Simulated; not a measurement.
ZnS under load (space group I-4m2), r2SCAN with spin-orbit coupling, rigid bands. Condition of this run: uniaxial stress zz = 1 GPa (compression positive) (the target of the relaxation). Band gap 2.66 eV, N_c = 2.23e18 cm⁻³ and N_v = 2.00e19 cm⁻³ at 300 K, conductivity masses along z (a = (0.00, 2.71, 2.65) Å; b = (2.71, 0.00, 2.65) Å; c = (2.71, 2.71, 0.00) Å) of 0.206 mₑ (electrons) and 0.694 mₑ (holes). Take k_BT = 0.02585 eV.

Problem. Find the intrinsic carrier density and the intrinsic Fermi level.

Solution. n_i = √(N_c N_v) exp(−E_g/2k_BT) = 6.68e18 × exp(−51.45) = 3.0e-4 cm⁻³. The level lies (k_BT/2) ln(N_v/N_c) = 28 meV from mid-gap (positive towards the conduction band). Each 0.1 eV added to the gap lowers n_i by a factor of 6.9.

Problem. A film of it is 3 nm thick, with its normal along the direction named. Estimate the confinement energies in an infinite well.

Solution. ħ²π²/(2m t²) = 0.376 eV·nm²/(m/mₑ × t²) gives 203 meV for electrons and 60.2 meV for holes, so the gap would widen to about 2.92 eV. Finite barriers and nonparabolic bands lower this, and with several valleys or bands the heaviest mass along the normal sets the lowest level, not this average.

Problem. What thermal injection velocity √(2k_BT/πm) limits a ballistic channel along the direction named?

Solution. 1.19e7 cm/s for electrons and 6.46e6 cm/s for holes, a ratio of √(m_h/m_e) = 1.84, for dilute carriers.

Rigid bands with the computed gap; masses take one relaxation time for all states.
